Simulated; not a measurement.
Structures of equal composition on the (331) surface of diamond: one H, on a one-bond C at depth 0.0 Å; one H, on a one-bond C at depth 0.2 Å; one H, on a one-bond C at depth 0.8 Å. The cell is 2x1, with six dangling bonds on the top face, of which the one H closes one; a one-bond C is a surface atom with one dangling bond. Moments are per 2x1 cell. The slabs share one bottom face, and each structure is named by its start. These are constructed structures in small cells; real faces may alloy, dewet or reconstruct in larger ones, and not all known structures of the face are among them. Slabs of about 10 Å with all that they carry, Fermi-Dirac smearing of 0.025 eV. Bottom of the slabs: built like the top, H on every dangling bond, free. Relaxed from the named starts with such symmetry as they have, on meshes of like density; energies extrapolated to zero smearing; no spin-orbit coupling, no U. Spin-polarised runs, if any, are marked in brackets, and their order is one that fits the cell (other spin orders may lie lower); the others ran without spin. Where a second, spin-polarised start was run, the lower counts.

The numbers are results of PBE (plane waves to 420 eV, PAW), not measurements.

### Question
Order them by energy per 1x1 cell (lowest first) at the level PBE.

### Answer
one H, on a one-bond C at depth 0.8 Å (0.000 eV [spin, 1.0 μB a cell], gap 0.47 eV on the mesh), one H, on a one-bond C at depth 0.0 Å (0.258 eV (1 C–C bonds broke) [spin, 1.0 μB a cell], gap 0.26 eV on the mesh), one H, on a one-bond C at depth 0.2 Å (0.400 eV [spin, 3.0 μB a cell], gap 0.54 eV on the mesh)
